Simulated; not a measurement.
Worked example: self-consistent single point of a (001) slab of TaC (cut from a parent of space group no. 225; 8 atoms in the cell).

Computed with PBE (plane waves, PAW).

```
CELL_PARAMETERS angstrom
      3.10045     0.00000     0.00000
     -3.10045     3.10045     0.00000
      0.00000     0.00000    16.70160
ATOMIC_POSITIONS crystal
  C  0.00000 0.50000 0.43312
  C  0.00000 0.00000 0.29937
  C  0.00000 0.50000 0.70063
  C  0.00000 0.00000 0.56687
  Ta 0.00000 0.00000 0.43312
  Ta 0.00000 0.50000 0.29937
  Ta 0.00000 0.00000 0.70063
  Ta 0.00000 0.50000 0.56687
```

Reference input (self-consistent single point, DFT, PBE, plane waves, default PAW files): kpoints.mp_grid.grid = 10 10 1; hamiltonian.xc = pbe; hamiltonian.pseudopotentials = {kind: paw} (the program's default PAW files); scf.occupations.method = cold; scf.occupations.width = 0.2 eV; efield.axis = 3; efield.dipole_correction = true. This run's input differs from it in these lines:

```diff
@@ -25,2 +25,3 @@
   occupations: { method: cold, width: 0.2 }
+  convergence: { dr2_threshold: 1.0e-02 eV }
 output:
```

The program printed (abridged):

```
SCF iter   1: F=—  HF=-40735.101334 eV  |F-HF|=—  |Δ(HF+E_count)|=         —  Δρ=4.84e-3  dr2=2.31e-1  ethr=1.77e-3  p=-0.000 e·Å  D=-6.08e-6 V/Å  ΔV_dip=0.00 eV  dr2_dipole=9.40e-8  V_vac-E_F(+/−)=3.70/3.70 eV  ⟨swp⟩=7.1  Hψ=3998  notcnv=0
all-band conjugate gradients solve this SCF's bands
efield: sawtooth ramp at fractional position 0.9500 (placed from the atoms, in the widest stretch of the axis that holds none …
   [... lines left out ...]
solved again in the potential of the output density, not every published eigenvalue holds within its bar: 875 eigenvalues moved, the lowest at band 0 …
SCF 1 converged in 3 iterations: F = -40735.078390 eV  dr2 = 7.30e-3
Stability not checked (fill_not_monotonic)
Free energy (F): -40735.078390 eV
Internal energy: -40735.070388 eV  (E = F + TS)
E sigma→0 (E₀):  -40735.075723 eV
Entropy (-TS):   -0.008002 eV (-1.000 meV/atom)
Fermi energy:    9.475932 eV
Dipole field:    D = 0.000248 V/Å  (p = 0.000220 e·Å, saw-weighted, corrected)
Work function:   Φ+ = withheld (plateau slope 8.7e-2 eV/Å)   Φ− = withheld (plateau slope 8.7e-2 eV/Å)
Levels:          The Fermi level and band energies are counted from a zero that moves with the ramp; work functions are not
   [... lines left out ...]
  atom   2  C     -0.00000000     0.00000000    -1.29586742
  atom   3  C      0.00000000     0.00000000     1.29553820
  atom   4  C      0.00000000     0.00000000     1.07990921
  atom   5  Ta     0.00000000     0.00000000     0.02405271
  atom   6  Ta     0.00000000     0.00000000     2.07315710
  atom   7  Ta    -0.00000000     0.00000000    -2.07380609
  atom   8  Ta    -0.00000000     0.00000000    -0.02340426
```

The run met its loose threshold of 0.01 eV in 3 iterations; the reference run, at the default of 1e-7 eV, took 8. The forces here are therefore the less accurate ones. Against the reference run the free energy hardly moves (within 1 meV/atom) and the largest force goes from 2.034 to 2.074 eV/Å.

The starting cell comes from a database of computed structures (which also holds hypothetical and non-ambient phases and stackings), without a prior relaxation at this level. The slab is cut from that crystal, and its faces are unrelaxed. Its lattice was rescaled in the plane by a random factor within 2.5 % of one. Spin polarisation is off. Forces in this geometry exceed 1 eV/Å.

Keys are those of the program.
